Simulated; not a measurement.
Pressure series in SnO

Consider SnO (space group Cmce, No. 64; a = 4.509 Å, b = 5.163 Å, c = 12.144 Å; a layered polymorph, not the tetragonal litharge form).

Cell and atoms are relaxed at each pressure.

Levels (PAW): r2SCAN+rVV10 (500 eV, without spin-orbit coupling); HSE06 (420 eV, scalar-relativistic without spin-orbit coupling).

Band gaps by level, all at the geometries relaxed with r2SCAN+rVV10:

| case | r2SCAN+rVV10 | HSE06 |
|---|---|---|
| base | 1.64 eV | 2.10 eV |
| pressure −1 GPa | 1.82 eV | 2.30 eV |
| pressure 0.3 GPa | 1.60 eV | 2.05 eV |
| pressure 0.7 GPa | 1.55 eV | 1.99 eV |
| pressure 1.5 GPa | 1.47 eV | 1.90 eV |
| pressure 5 GPa | 1.27 eV | 1.65 eV |
| pressure 7.5 GPa | 1.19 eV | 1.50 eV |
| pressure 10 GPa | 1.10 eV | 1.36 eV |

Single points use the geometry relaxed with r2SCAN+rVV10. The hybrid gap comes from the SCF mesh plus the semilocal run's edge points and a few special points and is an upper bound. Load acts through the strain it causes; cell and atoms are relaxed under it. Whether these cells are dynamically stable was not tested. No other phases were tried under pressure.
